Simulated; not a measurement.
Cell and atoms of amorphous Nb$_{24}$As$_{24}$:

```
CELL_PARAMETERS angstrom
      9.48084     0.07015     0.04998
      0.07015     9.86913    -0.36274
      0.04998    -0.36274     9.43462
ATOMIC_POSITIONS crystal
  Nb 0.71920 0.91547 0.10281
  Nb 0.30910 0.00718 0.62707
  Nb 0.18530 0.81901 0.16202
  Nb 0.93830 0.33052 0.56232
  Nb 0.93672 0.78613 0.81431
  Nb 0.26458 0.71747 0.70644
  Nb 0.23718 0.34393 0.91374
  Nb 0.54628 0.50750 0.32346
  Nb 0.65954 0.63886 0.60840
  Nb 0.00379 0.09882 0.76220
  Nb 0.07620 0.50473 0.14188
  Nb 0.58969 0.00225 0.43440
  Nb 0.50473 0.51339 0.84961
  Nb 0.47296 0.26375 0.68877
  Nb 0.86519 0.50432 0.91737
  Nb 0.70967 0.22420 0.91010
  Nb 0.08340 0.08630 0.42615
  Nb 0.53954 0.13841 0.17894
  Nb 0.91147 0.82699 0.36393
  Nb 0.83467 0.32389 0.22987
  Nb 0.43050 0.85309 0.93664
  Nb 0.35184 0.26007 0.41188
  Nb 0.21023 0.12258 0.10576
  Nb 0.39171 0.74946 0.43144
  As 0.82875 0.54857 0.39967
  As 0.04134 0.55065 0.70414
  As 0.19165 0.25438 0.64788
  As 0.40479 0.51220 0.57099
  As 0.76935 0.98390 0.83431
  As 0.97982 0.27277 0.98894
  As 0.43491 0.12373 0.90704
  As 0.16643 0.93314 0.89090
  As 0.63774 0.26377 0.41835
  As 0.71304 0.38811 0.70720
  As 0.67838 0.71195 0.89291
  As 0.34252 0.37099 0.16571
  As 0.64989 0.76359 0.32006
  As 0.43830 0.69037 0.14208
  As 0.63805 0.42518 0.07586
  As 0.93255 0.72426 0.08467
  As 0.95538 0.02570 0.18891
  As 0.06747 0.87272 0.58878
  As 0.33452 0.99247 0.32606
  As 0.52660 0.86319 0.66392
  As 0.83512 0.07000 0.54126
  As 0.13955 0.66672 0.36835
  As 0.25033 0.61234 0.95257
  As 0.09893 0.34419 0.34757
```

Method: PBE, scalar-relativistic without spin-orbit coupling (plane waves to 420 eV, PAW). Neutral PBE cell, relaxed on one k-point at (1/4, 1/4, 1/4); sampling for pressure and energy: a 2×2×2 Γ-centred mesh; Fermi-Dirac width 0.1 eV; no spin polarisation.

Preparation: random packing, a CHGNet melt and quench, and a DFT relaxation. The hot cell started wider than the set density and was brought back towards it in steps. It is the lowest in DFT energy of 3 quenches. It is a model cell: composition and starting density were chosen by hand, and all elements were melted together. No dispersion term was used. Its density started from a set value of 8.34 and ended at 7.59 g/cm³. The quench (nominally 230 K/ps over its main leg) was far faster than any real one, so the model tends to hold more defects than a real film. One small periodic cell is one sample of the glass; other quenches scatter about these values. Volume and shape were free in the relaxation.

### Question
Give the pressure, the energy against reference phases and the spacing of the highest filled and lowest empty levels.

### Answer

| Property | Value |
|---|---|
| Pressure on a 2×2×2 Γ-centred mesh | 0.06 GPa |
| Largest force and stress component on that mesh (the relaxation ran on one k-point at (1/4, 1/4, 1/4)) | 0.30 eV/Å and 0.3 GPa |
| Energy relative to NbAs (I4_1md) (lowest mix at this level among the phases computed, not always the ambient ones) | 0.358 eV/atom |
| Gap on a 2×2×2 Γ-centred mesh (PBE) | within the smearing (under twice its width) |

Bonds are counted up to Nb-Nb 4.02 Å, Nb-As 3.30 Å, As-As 2.86 Å.
